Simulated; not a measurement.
Defect migration in spinel MgAl2O4: interstitial Al, charge state +3. Level of theory: PBE, PAW (plane waves to 420 eV).

Settings: 56 host sites, the relaxed PBE lattice, the Γ point alone, smearing 0.01 eV, spin-restricted, no image-charge correction. Static, classical nuclei. The charge state is imposed; whether it is stable for some Fermi level was not computed. Sites that were not tried may lie lower.

Barriers: single points on a 2×2×2 k-point mesh shifted by half a step at the bands' geometries.

Relaxed starting cell (atoms counted from 1):

```yaml
crystal:
  lattice:
    - [8.16889, 0.00000, 0.00000]
    - [0.00000, 8.16889, 0.00000]
    - [0.00000, 0.00000, 8.16889]
  atoms:
    - { symbol: Mg, position: [0.97125, 0.98264, 0.48198] }
    - { symbol: Mg, position: [0.25382, 0.75124, 0.25061] }
    - { symbol: Al, position: [0.38463, 0.12480, 0.36999] }
    - { symbol: Al, position: [0.61911, 0.87240, 0.37183] }
    - { symbol: Al, position: [0.86694, 0.87699, 0.12187] }
    - { symbol: Al, position: [0.12710, 0.12071, 0.13015] }
    - { symbol: O, position: [0.11346, 0.89154, 0.11049] }
    - { symbol: O, position: [0.35634, 0.13847, 0.14120] }
    - { symbol: O, position: [0.61415, 0.11379, 0.39236] }
    - { symbol: O, position: [0.13582, 0.35902, 0.12544] }
    - { symbol: O, position: [0.38887, 0.89105, 0.39047] }
    - { symbol: O, position: [0.35845, 0.36066, 0.35821] }
    - { symbol: O, position: [0.89682, 0.11244, 0.11057] }
    - { symbol: O, position: [0.13863, 0.13800, 0.38851] }
    - { symbol: Mg, position: [0.97445, 0.51609, 0.01541] }
    - { symbol: Mg, position: [0.16913, 0.36059, 0.85998] }
    - { symbol: Al, position: [0.38582, 0.62902, 0.87697] }
    - { symbol: Al, position: [0.62613, 0.37598, 0.87538] }
    - { symbol: Al, position: [0.87361, 0.37607, 0.62272] }
    - { symbol: Al, position: [0.12707, 0.63082, 0.62008] }
    - { symbol: O, position: [0.12083, 0.36650, 0.61871] }
    - { symbol: O, position: [0.35636, 0.64180, 0.63791] }
    - { symbol: O, position: [0.61720, 0.61189, 0.88823] }
    - { symbol: O, position: [0.13864, 0.88910, 0.63735] }
    - { symbol: O, position: [0.39547, 0.39278, 0.89220] }
    - { symbol: O, position: [0.35843, 0.85884, 0.86005] }
    - { symbol: O, position: [0.89683, 0.61118, 0.61189] }
    - { symbol: O, position: [0.13582, 0.62606, 0.85845] }
    - { symbol: Mg, position: [0.49566, 0.00520, 0.99439] }
    - { symbol: Mg, position: [0.75258, 0.75086, 0.74962] }
    - { symbol: Al, position: [0.87360, 0.12329, 0.87547] }
    - { symbol: Al, position: [0.12721, 0.87007, 0.87990] }
    - { symbol: Al, position: [0.38462, 0.87055, 0.62420] }
    - { symbol: Al, position: [0.62395, 0.12718, 0.62655] }
    - { symbol: O, position: [0.61415, 0.89296, 0.61317] }
    - { symbol: O, position: [0.88173, 0.13852, 0.63791] }
    - { symbol: O, position: [0.12081, 0.11927, 0.86584] }
    - { symbol: O, position: [0.64503, 0.35983, 0.63956] }
    - { symbol: O, position: [0.89480, 0.88915, 0.88808] }
    - { symbol: O, position: [0.87838, 0.36085, 0.86027] }
    - { symbol: O, position: [0.38303, 0.11318, 0.61257] }
    - { symbol: O, position: [0.64502, 0.14015, 0.85919] }
    - { symbol: Mg, position: [0.49566, 0.49501, 0.50461] }
    - { symbol: Mg, position: [0.75261, 0.25023, 0.25025] }
    - { symbol: Al, position: [0.86694, 0.62246, 0.37643] }
    - { symbol: Al, position: [0.12722, 0.38051, 0.36941] }
    - { symbol: Al, position: [0.38585, 0.37755, 0.12841] }
    - { symbol: Al, position: [0.62035, 0.62871, 0.12810] }
    - { symbol: O, position: [0.61719, 0.38881, 0.11129] }
    - { symbol: O, position: [0.85096, 0.64629, 0.14575] }
    - { symbol: O, position: [0.11349, 0.61109, 0.39096] }
    - { symbol: O, position: [0.63196, 0.86619, 0.13557] }
    - { symbol: O, position: [0.89481, 0.38870, 0.38858] }
    - { symbol: O, position: [0.84866, 0.85360, 0.35302] }
    - { symbol: O, position: [0.38887, 0.61221, 0.11161] }
    - { symbol: O, position: [0.63196, 0.63616, 0.36561] }
    - { symbol: Al, position: [0.16827, 0.14075, 0.64008] }
```
Cell charge +3.

End state 1 differs by these moves (Å; atoms that move under 0.08 Å are left out):

```
atom  element     Δx     Δy     Δz
----  -------  -----  -----  -----
1          Mg   0.10  -0.10   0.00
5          Al   0.09  -0.09   0.00
8           O   0.03  -0.03  -0.13
10          O   0.03  -0.03   0.13
15         Mg   0.26  -0.18  -0.17
16         Mg   1.57  -1.57   0.00
20         Al   0.01  -0.06   0.05
21          O  -0.05   0.13  -0.05
26          O   0.03   0.15   0.00
28          O   0.04   0.15   0.01
29         Mg   0.18  -0.26   0.17
34         Al   0.06  -0.01  -0.05
40          O  -0.15  -0.03   0.00
41          O  -0.13   0.05   0.05
42          O  -0.15  -0.04  -0.01
47         Al  -0.06   0.06   0.00
48         Al   0.08  -0.08   0.00
50          O   0.13  -0.13  -0.08
52          O   0.13  -0.13   0.08
57         Al  -0.22   0.22   0.00
```

**Question.** What forward and backward barriers to end state 1 does PBE, PAW give?

**Answer.** forward 0.86 eV, backward 0.86 eV; at the saddle point atom 16 has neighbours Al at 2.27; O at 1.75, 2 O at 1.96, O at 2.20 Å. The check of the saddle point's order was inconclusive, and it lies on a symmetry element of the cell, where a band can be held.
